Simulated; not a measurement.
Take CdS in the zinc blende structure (space group F-43m, No. 216; a = 5.9267 Å) as the base. Axes: x, y, z lie along the cube axes.

Structures relaxed with DFT with PBE, PAW potentials and a 420 eV plane-wave cutoff, no spin-orbit coupling.

Base:

Simulated powder pattern, Cu Kα1, λ = 1.54056 Å (kinematic, ideal powder, no thermal factors, no anomalous dispersion; the 14 strongest lines at most, above 2 %, up to 2θ = 90°):

```
2θ (°)  I/Imax (%)    hkl
------  ----------  -----
26.02          100  (111)
30.13           23  (200)
43.14           57  (220)
51.07           45  (311)
53.52          6.3  (222)
62.65          8.8  (400)
69.02           17  (331)
71.08          7.8  (420)
79.09           18  (422)
84.96           13  (333)
```

After one change:

Simulated powder pattern, Cu Kα1, λ = 1.54056 Å (kinematic, ideal powder, no thermal factors, no anomalous dispersion; the 14 strongest lines at most, above 2 %, up to 2θ = 90°):

| 2θ (°) | I/Imax (%) |
|---|---|
| 25.85 | 100 |
| 29.53 | 8.1 |
| 30.13 | 15 |
| 42.69 | 38 |
| 43.14 | 19 |
| 50.19 | 15 |
| 50.97 | 29 |
| 53.14 | 6.4 |
| 62.65 | 5.8 |
| 68.29 | 12 |
| 68.94 | 5.7 |
| 77.87 | 6.1 |
| 78.79 | 12 |
| 84.89 | 6.5 |

Problem. Which change produced these results?
(A) uniaxial strain ε_zz = −1.00 %
(B) uniaxial strain ε_zz = +2.50 %
(C) uniaxial strain ε_zz = −0.50 %
(D) uniaxial strain ε_zz = +2.00 %

Solution. D, uniaxial strain ε_zz = +2.00 %. Its volume per atom is 26.54 Å³ against 26.02 Å³, and its space group is I-4m2 (No. 119).

No phonon test of stability was made.
